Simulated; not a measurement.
Li on the Ga site (Li_Ga) in beta Ga2O3 (start: the Ga(2) site; 120-site cell, 2×2×2 shifted sampling). Computed with PBE, PAW (plane waves to 420 eV). Total energies of the localised charge states, counted from that of charge −1, and their image corrections (point charge with alignment); the host's valence-band maximum lies at 7.561 eV on the cells' energy zero and its gap is 2.01 eV.

| charge | moment (μB) | E − E(first) (eV) | correction (eV) |
|---|---|---|---|
| −1 | 1.0 | 0.000 | 0.299 |
| −2 | not spin-polarised | 7.688 | 0.855 |

Question: Derive the transition levels above the valence-band maximum and say which of them are thermodynamic.

Answer: A level is the Fermi energy at which two charges have equal formation energy: ε(q/q′) = [E(q′) + corr(q′) − E(q) − corr(q)] / (q − q′) − E_VBM.
ε(−1/−2) = [(7.688 + 0.855) − (0.000 + 0.299)] / 1 − 7.561 = 0.68 eV
Thermodynamic levels at least 0.1 eV inside the gap: (−1/−2) at 0.68 eV. They hold to tenths of an eV in this cell. Charges with a result: +1, 0, −1, −2. Others weren't obtained, and one of them could lie lower, also by skipping a charge. At charge +1 the carrier sat in host band states, shallow at most. At charge 0, run only without spin polarisation, the two holes sat in host band states; a spin-polarised state with localised holes could lie lower. Flagged in the runs: a host whose relaxation on this sampling wasn't shown to rest, a strain field that reaches the edge of the cell.
